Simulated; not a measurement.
A15 Nb3Sn (cubic form, which distorts at low temperature): PBE at its full settings (plane-wave cutoff 520 eV, 10×10×10 k mesh, Fermi–Dirac smearing 0.05 eV, no spin polarisation, scalar-relativistic PAW data made under PBE) and at cheaper ones, in a cell of 8 atoms with Γ-centred meshes.

```
level and setting                              equilibrium lattice constant a (Å)  bulk modulus (GPa)
---------------------------------------------  ----------------------------------  ------------------
PBE                                                                5.319                 162
PBE (250 eV cutoff)                                                5.330                 157
PBE (300 eV cutoff)                                                5.320                 163
PBE (Γ point alone)                                                5.175                 207
PBE (2×2×2 k mesh)                                                 5.340                 149
PBE (4×4×4 k mesh)                                                 5.316                 161
PBE (4×4×4 k mesh and 300 eV cutoff)                               5.318                 168
PBE (6×6×6 k mesh)                                                 5.318                 162
PBE (Fermi-Dirac smearing of 0.3 eV)                               5.329                 159
```

The 4×4×4 k mesh and the 300 eV cutoff each leave the bulk modulus near its full value (161 and 163 GPa against 162 GPa), yet together they give 168 GPa. The two shifts don't add up, so differences of a few GPa at such a low cutoff are best read as numerical scatter of the fit.

 

Largest shifts from the full settings: lattice constant a -2.71 % (PBE (Γ point alone)), against a difference of +0.57 % of the full result from the reference 5.289 Å (measured, temperature not stated, no zero-point or thermal correction; as tabulated in Priinits et al. (2024), arXiv:2406.00817); bulk modulus +28 % (PBE (Γ point alone)), against a difference of -1.8 % of the full result from the reference 165 GPa (measured, 4 K, no zero-point or thermal correction; as tabulated in Lu and Klein (1997), arXiv:cond-mat/9704251).

Caveats: symmetry holds this phase in the static calculation, where it need not be a minimum (PBE, PBE (250 eV cutoff), PBE (300 eV cutoff), PBE (Γ point alone), PBE (2×2×2 k mesh), PBE (4×4×4 k mesh) and 3 more). The program's density-functional and Hartree–Fock values are scalar-relativistic unless marked +SOC, with PAW data made under PBE.

Run with cheap settings on purpose, which may leave them unconverged: PBE (250 eV cutoff), PBE (2×2×2 k mesh), PBE (300 eV cutoff), PBE (4×4×4 k mesh and 300 eV cutoff), PBE (4×4×4 k mesh), PBE (6×6×6 k mesh), PBE (Fermi-Dirac smearing of 0.3 eV), PBE (Γ point alone).

The program is an electronic-structure code.
